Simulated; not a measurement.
Here is the system, TlBr in the rocksalt structure (not its ordinary CsCl-type phase):

```xyz
2
Lattice="0.0000 3.4311 3.4311 3.4311 0.0000 3.4311 3.4311 3.4311 0.0000" Properties=species:S:1:pos:R:3 pbc="T T T"
Tl     0.0000     0.0000     0.0000
Br     3.4311     3.4311     3.4311
```

Method: PBEsol with spin-orbit coupling, rigid bands (plane waves, PAW). Condition of this run: hydrostatic pressure -2 GPa (the target of the relaxation). Cell: cell and atoms relaxed with PBEsol, then loaded as said.

Q: What conductivity effective mass do dilute electrons have at 300 K?

A: 0.37 mₑ.

Q: Predict the hole conductivity mass (n e² τ/σ) at 300 K, by direction if it differs.

A: 0.53 mₑ.

Q: And the band gap?

A: 2.05 eV at this level; semilocal functionals usually fall short of the measured gap.

Rigid bands, one relaxation time for all states, no polarons.
